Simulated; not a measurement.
zinc blende GaN, (001) cell, strained to AlN +3.0% (GaN held in this type, which need not be the stable form; held in plane at the lattice of AlN strained by +3 %): strain -0.29 and -0.29 % in plane, +0.30 % along the normal after relaxing.

```yaml
crystal:
  lattice:
    - [3.20687, 0.00000, 0.00000]
    - [0.00000, 3.20687, 0.00000]
    - [0.00000, 0.00000, 4.56236]
  atoms:
    - { symbol: Ga, position: [0.00000, 0.00000, 0.00000] }
    - { symbol: N, position: [0.50000, 0.00000, 0.25000] }
    - { symbol: Ga, position: [0.50000, 0.50000, 0.50000] }
    - { symbol: N, position: [0.00000, 0.50000, 0.75000] }
```

Methods: PBE (plane waves to 420 eV, PAW); r2SCAN (plane waves to 500 eV, PAW); PBE with spin-orbit coupling (plane waves to 420 eV, PAW); HSE06 (plane waves to 420 eV, PAW); HSE06 with spin-orbit coupling (plane waves to 420 eV, PAW). Geometries and values that name no level are of the first. Values not marked SOC have no spin–orbit coupling; PBE gaps are too small against experiment. Its k-point mesh 10×10×7, Fermi–Dirac width 0.01 eV. HSE06 ran on meshes of its own (6×6×5, 5×5×4); its edges and gaps are taken over the mesh and over extra points off it, mostly where PBE has its edges.

All levels ran on one geometry.

| level | mesh | gap (eV) | valence edge over the mean potential (eV) | conduction edge (eV) |
|---|---|---|---|---|
| PBE | 10×10×7 | 1.55 | 4.14 | 5.69 |
| r2SCAN | 10×10×7 | 1.95 | 3.87 | 5.82 |
| HSE06 | 6×6×5 | 2.76 | 3.32 | 6.09 |
| PBE+SOC | 10×10×7 | 1.55 | 4.14 | 5.69 |
| HSE06+SOC | 5×5×4 | 2.76 | 3.33 | 6.09 |
